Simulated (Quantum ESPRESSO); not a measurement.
## Quantum ESPRESSO run on a sheet of ZrSe2 (3 atoms in the cell): self-consistent single point

Method: PBE, PSlibrary PAW (PBE) pseudopotentials (plane waves; Quantum ESPRESSO).

Input:

```fortran
&CONTROL
    calculation = 'scf'
    prefix = 'zrse2'
    outdir = './tmp'
    pseudo_dir = './'
    tprnfor = .true.
    tstress = .true.
/
&SYSTEM
    ibrav = 0
    nat = 3
    ntyp = 2
    ecutwfc = 55
    ecutrho = 330
    occupations = 'smearing'
    smearing = 'marzari-vanderbilt'
    degauss = 0.0073499
/
&ELECTRONS
    conv_thr = 1.0d-9
    mixing_beta = 0.5
/
ATOMIC_SPECIES
Zr    91.2240  Zr.pbe-spn-kjpaw_psl.1.0.0.UPF
Se    78.9710  Se.pbe-n-kjpaw_psl.1.0.0.UPF
CELL_PARAMETERS {bohr}
   7.2047773816     0.0000000000     0.0000000000
  -3.6023886908     6.2395203950     0.0000000000
   0.0000000000     0.0000000000    32.3140710667
ATOMIC_POSITIONS {crystal}
Zr   -0.0036170000   -0.0036530000    0.5004380000
Se    0.3339640000    0.6700290000    0.5906880000
Se    0.6696540000    0.3336240000    0.4088740000
K_POINTS {automatic}
5 5 1  0 0 0
```

Output, abridged:

```
     file Zr.pbe-spn-kjpaw_psl.1.0.0.UPF: wavefunction(s)  4S 4P renormalized
     file Se.pbe-n-kjpaw_psl.1.0.0.UPF: wavefunction(s)  4S renormalized
     G-vector sticks info
     --------------------
     sticks:   dense  smooth     PW     G-vecs:    dense   smooth      PW
     Sum        1177     769    223               146887    79869   12231

     bravais-lattice index     =            0
     lattice parameter (alat)  =       7.2048  a.u.
     unit-cell volume          =    1452.6582 (a.u.)^3
     number of atoms/cell      =            3
     number of atomic types    =            2
     number of electrons       =        24.00
     number of Kohn-Sham states=           16
     kinetic-energy cutoff     =      55.0000  Ry
     charge density cutoff     =     330.0000  Ry
     scf convergence threshold =      1.0E-09
     mixing beta               =       0.5000
     number of iterations used =            8  plain     mixing
     Exchange-correlation= SLA  PW   PBX  PBC
                           (   1   4   3   4   0   0   0)

     crystal axes: (cart. coord. in units of alat)
               a(1) = (   1.000000   0.000000   0.000000 )
               a(2) = (  -0.500000   0.866025   0.000000 )
               a(3) = (   0.000000   0.000000   4.485089 )

     reciprocal axes: (cart. coord. in units 2 pi/alat)
               b(1) = (  1.000000  0.577350 -0.000000 )
               b(2) = (  0.000000  1.154701  0.000000 )
               b(3) = (  0.000000 -0.000000  0.222961 )

     ./Zr.pbe-spn-kjpaw_psl.1.0.0.UPF
     Pseudo is Projector augmented-wave + core cor, Zval = 12.0
     Shape of augmentation charge: PSQ
     Using radial grid of 1225 points,  6 beta functions with:
     Q(r) pseudized with 0 coefficients

     ./Se.pbe-n-kjpaw_psl.1.0.0.UPF
     Pseudo is Projector augmented-wave + core cor, Zval =  6.0
     Shape of augmentation charge: PSQ
     Using radial grid of 1211 points,  4 beta functions with:
     Q(r) pseudized with 0 coefficients

     atomic species   valence    mass     pseudopotential
     Zr               12.00    91.22400     Zr( 1.00)
     Se                6.00    78.97100     Se( 1.00)

     No symmetry found

   Cartesian axes

     site n.     atom                  positions (alat units)
         1        Zr     tau(   1) = (  -0.0017905  -0.0031636   2.2445092  )
         2        Se     tau(   2) = (  -0.0010505   0.5802621   2.6492885  )
         3        Se     tau(   3) = (   0.5028420   0.2889269   1.8338365  )

     number of k points=    13  Marzari-Vanderbilt smearing, width (Ry)=  0.0073
                       cart. coord. in units 2pi/alat
        k(    1) = (   0.0000000   0.0000000   0.0000000), wk =   0.0800000
        k(    2) = (   0.0000000   0.2309401   0.0000000), wk =   0.1600000
        k(    3) = (   0.0000000   0.4618802   0.0000000), wk =   0.1600000
   [... 10 lines left out ...]

     Dense  grid:   146887 G-vectors     FFT dimensions: (  45,  45, 192)

     Smooth grid:    79869 G-vectors     FFT dimensions: (  36,  36, 160)

     Initial potential from superposition of free atoms

     starting charge      23.9977, renormalised to      24.0000

     negative rho (up, down):  1.263E-04 0.000E+00

     Self-consistent Calculation

     iteration #  1     ecut=    55.00 Ry     beta= 0.50
     Davidson diagonalization with overlap
     ethr =  1.00E-02,  avg # of iterations =  2.2

     Threshold (ethr) on eigenvalues was too large:
     Diagonalizing with lowered threshold

     Davidson diagonalization with overlap
     ethr =  5.52E-04,  avg # of iterations =  1.9

     negative rho (up, down):  1.240E-04 0.000E+00

     total energy              =    -686.12423349 Ry
     estimated scf accuracy    <       0.13682486 Ry

     iteration #  2     ecut=    55.00 Ry     beta= 0.50
     Davidson diagonalization with overlap
     ethr =  5.70E-04,  avg # of iterations =  2.8
     Minimization algorithm failed to find Fermi energy: reverting to bisection
     Possible cause: smearing is larger than the electronic band-gap.

     negative rho (up, down):  1.285E-04 0.000E+00

     total energy              =    -686.14154035 Ry
     estimated scf accuracy    <       0.05086708 Ry

     iteration #  3     ecut=    55.00 Ry     beta= 0.50
     Davidson diagonalization with overlap
     ethr =  2.12E-04,  avg # of iterations =  2.5

     negative rho (up, down):  1.279E-04 0.000E+00

     total energy              =    -686.15457507 Ry
     estimated scf accuracy    <       0.02156755 Ry

   [... 6 blocks of this kind left out ...]

     iteration # 10     ecut=    55.00 Ry     beta= 0.50
     Davidson diagonalization with overlap
     ethr =  5.09E-11,  avg # of iterations =  4.3

     negative rho (up, down):  1.305E-04 0.000E+00

     WARNING: integrated charge=    24.00000832, expected=    24.00000000

     total energy              =    -686.15752210 Ry
     estimated scf accuracy    <          8.6E-09 Ry

     iteration # 11     ecut=    55.00 Ry     beta= 0.50
     Davidson diagonalization with overlap
     ethr =  3.57E-11,  avg # of iterations =  2.0

     negative rho (up, down):  1.305E-04 0.000E+00

     End of self-consistent calculation

          k = 0.0000 0.0000 0.0000 ( 10055 PWs)   bands (ev):

   -50.5120 -28.5549 -28.4419 -28.4408 -13.9258 -13.0078  -5.0120  -3.6079
    -3.5940  -2.0684  -1.0461  -1.0389   0.0750   0.0913   0.7568   3.5275

          k = 0.0000 0.2309 0.0000 ( 10051 PWs)   bands (ev):

   -50.5081 -28.5414 -28.5015 -28.4542 -13.6102 -13.0029  -4.5919  -4.2014
    -3.4539  -2.9919  -1.8378  -1.6425   0.0032   0.9814   1.3395   2.5683

   [... 11 blocks of this kind left out ...]

     the Fermi energy is    -0.6657 ev

     WARNING: integrated charge=    24.00000828, expected=    24.00000000

!    total energy              =    -686.15752210 Ry
     estimated scf accuracy    <          1.0E-10 Ry
     smearing contrib. (-TS)   =       0.00000005 Ry
     internal energy E=F+TS    =    -686.15752215 Ry

     The total energy is F=E-TS. E is the sum of the following terms:
     one-electron contribution =    -509.29867944 Ry
     hartree contribution      =     257.17812707 Ry
     xc contribution           =     -30.86116220 Ry
     ewald contribution        =     145.72632380 Ry
     one-center paw contrib.   =    -548.90213138 Ry

     convergence has been achieved in  11 iterations

     negative rho (up, down):  1.305E-04 0.000E+00

     Forces acting on atoms (cartesian axes, Ry/au):

     atom    1 type  1   force =     0.00023675    0.00061084   -0.00584979
     atom    2 type  2   force =     0.00152789   -0.00157880    0.01126023
     atom    3 type  2   force =    -0.00176463    0.00096797   -0.00541044

     Total force =     0.014128     Total SCF correction =     0.000016

     negative rho (up, down):  1.305E-04 0.000E+00
          total   stress  (Ry/bohr**3)                   (kbar)     P=        3.40
   0.00002080  -0.00000220   0.00000666            3.06       -0.32        0.98
  -0.00000220   0.00001673  -0.00000514           -0.32        2.46       -0.76
   0.00000666  -0.00000514   0.00003183            0.98       -0.76        4.68

   JOB DONE.
```

The run converged in 11 iterations.

The starting cell was generated: these elements placed on a structure prototype, without a prior relaxation; it need not be a known phase or ordering of this composition. Its atoms were displaced at random.

Cost on one core of a shared machine: roughly 40 s.
